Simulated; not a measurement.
Data:

End structure of the (221) surface of fluorite in its 1x1 cell (cut with top plane Ca, bottom plane Ca), relaxed from an ideal cut (the real face may reconstruct), outermost plane spacing 0.46 Å in the ideal cut (one of several cuts of this face), with 1 Ca a cell over the bulk's ratio:

```xyz
37
Lattice="3.8962 0.0000 0.0000 0.0000 11.6885 0.0000 0.0000 0.0000 27.5000" Properties=species:S:1:pos:R:3 pbc="T T T"
Ca     1.9481     8.4177     8.3262
F      0.0000     9.4935     8.6208
F      1.9481     3.8272     8.7888
Ca     0.0000     5.0351     9.2077
F      1.9481     6.5115     9.5528
F      0.0000     0.7398     9.6330
Ca     1.9481     1.9367    10.1367
F      0.0000     3.2393    10.6377
F      1.9481     9.1188    10.5262
Ca     0.0000    10.4490    10.8948
F      0.0000     5.8316    11.4246
F      1.9481    -0.0020    11.4457
Ca     1.9481     7.1492    11.9035
F      0.0000     8.4345    12.3362
F      1.9481     2.5899    12.4124
Ca     0.0000     3.8860    12.8908
F      1.9481     5.2026    13.2998
F      0.0000    11.0448    13.2500
Ca     1.9481     0.6494    13.7500
F      0.0000     1.9424    14.2500
F      1.9481     7.7846    14.2002
Ca     0.0000     9.1012    14.6092
F      1.9481    10.3972    15.0876
F      0.0000     4.5527    15.1638
Ca     1.9481     5.8380    15.5964
F      0.0000     7.1556    16.0754
F      1.9481     1.3007    16.0543
Ca     0.0000     2.5381    16.6052
F      1.9481     3.8684    16.9738
F      0.0000     9.7479    16.8623
Ca     1.9481    11.0505    17.3633
F      0.0000     0.5589    17.8670
F      1.9481     6.4757    17.9472
Ca     0.0000     7.9521    18.2924
F      1.9481     9.1600    18.7112
F      0.0000     3.4937    18.8792
Ca     1.9481     4.5696    19.1738
```

Model: 37-atom slab, Ca13F24, 11.0 Å thick at the start, 7x3x1 mesh, Fermi-Dirac 0.025 eV, dipole correction, all atoms relaxed; held to the start's symmetry, so lower structures may exist; no spin (no spin-polarised run to compare, though such a face may carry moments), no spin-orbit, no U. The slab shows no gap over 0.04 eV on its mesh.

Estimate the ionisation potential (bulk valence edge below the top vacuum level) that the program with PBE returns for this input.

9.02 eV
